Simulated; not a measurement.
Consider a 40-atom cell of (Li,Ag)NbO3 started in the LiNbO3 type structure, site fractions Li 0.250, Ag 0.750, short-range order +0.11 in the first shell of the mixed sites (0 is random, a negative value favours unlike neighbours), space group Cc at the end. The relaxed cell:

```xyz
40
Lattice="0.0000 -6.3696 -4.6869 -5.5250 3.1937 -4.6978 5.5250 3.1937 -4.6978" Properties=species:S:1:pos:R:3 pbc="T T T"
Ag    -2.7310    -1.5717    -8.1488
Ag     2.7271    -1.5953    -8.1427
Li    -0.0604     3.1549    -8.8577
Ag    -0.0061     0.0268    -3.5034
Ag     2.7310     1.6131    -5.8054
Ag    -2.7271     1.5895    -5.7992
Ag     0.0061    -3.1580    -5.8468
Li     0.0604    -0.0299   -11.2011
Nb     2.6898     1.5802    -9.4417
Nb    -2.7101     1.5925    -9.4344
Nb    -0.0026    -3.1143    -9.4004
Nb     0.0115     0.0055   -14.1480
Nb    -2.6898    -1.6046   -11.7852
Nb     2.7101    -1.5923   -11.7778
Nb    -0.0115     3.1903   -11.8046
Nb     0.0026     0.0705    -7.0570
O      2.4217    -3.1972    -5.6491
O      2.2296     0.0361   -10.4145
O      5.1192     1.5275    -5.6147
O     -0.3472     1.6204    -5.6471
O     -1.1316    -1.9838   -10.3750
O     -1.1871    -5.2491    -5.6598
O     -4.0446    -0.4173    -5.5922
O      1.5862    -0.4756    -5.6708
O     -3.9323     3.6332    -5.7005
O      1.5831     3.7037    -5.6454
O     -1.1123     2.0259   -10.3407
O     -1.2614    -1.1100    -5.6677
O      1.2614     2.0748    -3.3243
O      1.1123     5.2107    -7.9973
O      3.9323     0.4483    -8.0439
O     -1.5831     0.5189    -7.9889
O     -2.2296     3.2209    -8.0710
O     -2.4217    -0.0124    -3.3057
O     -5.1192    -1.6573    -7.9581
O      0.3472    -1.5644    -7.9906
O      4.0446    -3.6021    -7.9357
O     -1.5862    -3.6604    -8.0143
O      1.1871    -2.0643    -3.3164
O      1.1316     1.2010    -8.0315
```

All values below come from PBE (plane waves to 420 eV, PAW). No spin–orbit coupling; the runs are not spin-polarised; PBE gaps are too small against experiment. Its k-point mesh 3×3×3, Fermi–Dirac width 0.01 eV.

Question: Work out the volume per atom and the neighbour distances from the relaxed cell above, and predict the alloy's gap.

Answer: 
* **volume per atom**: 12.40 Å³
* **Ag–Nb distances (neighbouring cations, not bonded)**: 3.439 Å on average, from 3.368 to 3.637 (48)
* **Nb–O bonds**: 2.032 Å on average, from 1.871 to 2.218 (48)
* **Ag–O bonds**: 2.400 Å on average, from 2.375 to 2.424 (18)
* **PBE gap over the mesh and a search of the zone**: 2.21 eV
